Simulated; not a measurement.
For PdTe (model structure, started from the CsCl type, Pm-3m, No. 221, 2 atoms in the cell), PBE-D3(BJ) (PAW) gives:

| Property | Result |
|---|---|
| lattice constant a | 3.398 Å |
| cohesive energy | 3.78 eV/atom |

Problem. What does r²SCAN+rVV10 (PAW) give for the same quantities?

Solution. 
- lattice constant a: 3.422 Å (goes up by 0.7 %)
- cohesive energy: 3.54 eV/atom (decreases by 0.24 eV/atom)

Changes are worked out from the printed values.

Unless a cell is named, each level is at its own relaxed cell (PBE-D3(BJ) 19.61, r²SCAN+rVV10 20.03 Å³/atom).

Levels without +SOC leave out spin–orbit coupling, which shifts energies and cells of such heavy elements.

Caveats: a distance lies near a switch of the dispersion term, which can move the cell (PBE-D3(BJ)). The program's density-functional and Hartree–Fock values are scalar-relativistic unless marked +SOC, with PAW data made under PBE.

A model structure was made by putting elements into a prototype or built by hand; it is no filed structure, need not be a known phase, and can be a saddle point held by its symmetry.
